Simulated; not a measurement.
Consider the energy of configuration A over configuration B. The value is E(A) − E(B).

Cell A: a hypothetical stacking polytype of diamond with mixed cubic and hexagonal stacking, C48, 3.47 g/cm³, strained in plane, with a, b and their angle held at those of C (diamond, Fd-3m); spin state with PBE: run without spin, k-point mesh 10×10×1.
```
C
1.0
    2.52548     0.00000     0.00000
   -1.26274     2.18713     0.00000
    0.00000     0.00000    49.98685
C
48
Cartesian
  0.00000   0.00000  -0.00909
  0.00000   1.45809   0.50999
  0.00000   1.45809   2.07929
  0.00000   0.00000   2.59837
  0.00000   0.00000   4.14219
  1.26274   0.72904   4.66183
  1.26274   0.72904   6.22940
  0.00000   0.00000   6.75285
  0.00000   0.00000   8.31892
  1.26274   0.72904   8.84282
  1.26274   0.72904  10.40889
  0.00000   0.00000  10.93233
  0.00000   0.00000  12.49990
  1.26274   0.72904  13.01954
  1.26274   0.72904  14.56323
  0.00000   1.45809  15.08287
  0.00000   1.45809  16.65044
  1.26274   0.72904  17.17387
  1.26274   0.72904  18.73993
  0.00000   1.45809  19.26383
  0.00000   1.45809  20.82989
  1.26274   0.72904  21.35333
  1.26274   0.72904  22.92089
  0.00000   1.45809  23.44053
  0.00000   1.45809  24.98421
  0.00000   0.00000  25.50385
  0.00000   0.00000  27.07142
  0.00000   1.45809  27.59485
  0.00000   1.45809  29.16091
  0.00000   0.00000  29.68482
  0.00000   0.00000  31.25082
  0.00000   1.45809  31.77473
  0.00000   1.45809  33.34079
  0.00000   0.00000  33.86423
  0.00000   0.00000  35.43180
  0.00000   1.45809  35.95145
  0.00000   1.45809  37.49514
  1.26274   0.72904  38.01478
  1.26274   0.72904  39.58242
  0.00000   1.45809  40.10539
  0.00000   1.45809  41.67304
  1.26274   0.72904  42.19268
  1.26274   0.72904  43.73639
  0.00000   0.00000  44.25603
  0.00000   0.00000  45.82368
  1.26274   0.72904  46.34665
  1.26274   0.72904  47.91430
  0.00000   0.00000  48.43393
```

Cell B: unstrained diamond (Fd-3m) in a hexagonal cell, C48, 3.50 g/cm³; spin state with PBE: run without spin, k-point mesh 10×10×1.
```xyz
48
Lattice="2.5255 0.0000 0.0000 -1.2627 2.1871 0.0000 0.0000 0.0000 49.4891" Properties=species:S:1:pos:R:3 pbc="T T T"
C      0.0000     0.0000     0.0000
C      0.0000     1.4581     0.5155
C      0.0000     1.4581     2.0620
C      1.2627     0.7290     2.5776
C      1.2627     0.7290     4.1241
C      0.0000     0.0000     4.6396
C      0.0000     0.0000     6.1861
C      0.0000     1.4581     6.7016
C      0.0000     1.4581     8.2482
C      1.2627     0.7290     8.7637
C      1.2627     0.7290    10.3102
C      0.0000     0.0000    10.8257
C      0.0000     0.0000    12.3723
C      0.0000     1.4581    12.8878
C      0.0000     1.4581    14.4343
C      1.2627     0.7290    14.9498
C      1.2627     0.7290    16.4964
C      0.0000     0.0000    17.0119
C      0.0000     0.0000    18.5584
C      0.0000     1.4581    19.0739
C      0.0000     1.4581    20.6205
C      1.2627     0.7290    21.1360
C      1.2627     0.7290    22.6825
C      0.0000     0.0000    23.1980
C      0.0000     0.0000    24.7446
C      0.0000     1.4581    25.2601
C      0.0000     1.4581    26.8066
C      1.2627     0.7290    27.3221
C      1.2627     0.7290    28.8686
C      0.0000     0.0000    29.3842
C      0.0000     0.0000    30.9307
C      0.0000     1.4581    31.4462
C      0.0000     1.4581    32.9927
C      1.2627     0.7290    33.5082
C      1.2627     0.7290    35.0548
C      0.0000     0.0000    35.5703
C      0.0000     0.0000    37.1168
C      0.0000     1.4581    37.6323
C      0.0000     1.4581    39.1789
C      1.2627     0.7290    39.6944
C      1.2627     0.7290    41.2409
C      0.0000     0.0000    41.7564
C      0.0000     0.0000    43.3030
C      0.0000     1.4581    43.8185
C      0.0000     1.4581    45.3650
C      1.2627     0.7290    45.8805
C      1.2627     0.7290    47.4271
C      0.0000     0.0000    47.9426
```

Computed with an electronic-structure code (plane waves, PAW), its PAW set soft_1, cutoff 420 eV, 500 eV for r2SCAN. The structures are at rest with PBE, within the held lattices; other levels are single points on them. HSE06 runs on coarser k-point meshes, mended by the PBE difference between the two meshes. Neutral cells; Fermi-Dirac smearing of at most 0.05 eV in the solids, energies taken to zero width. The lattices are those relaxed with PBE or held as stated, so at other levels the solids can be strained, which adds to the spread. Larger cells are relaxed from a start prepared with the learned potential CHGNet, on a coarser mesh till forces fall under 0.03 eV/Å, which some starts already meet. A dispersion term (D3(BJ), or D4 for r2SCAN) was computed beside these levels and is taken off wherever the name lacks it. No zero-point or thermal terms. No structure search was made; lower ones may exist. Values are for these cell sizes. Cell A has symmetry P3m1 and got no random move, so less symmetric positions, which may lie lower, weren't tried. Cell B has the ideal positions of diamond.

What is the computed value (PBE)?

0.85 eV for A less B, so B lies lower.

List the value at the remaining levels and say how far they part.


```csv
Functional,value (eV),less PBE
r2SCAN,1.02,0.17
HSE06,1.07,0.22
```

The levels span 0.22 eV, from PBE (0.85) to HSE06 (1.07).

The program is an electronic-structure code.
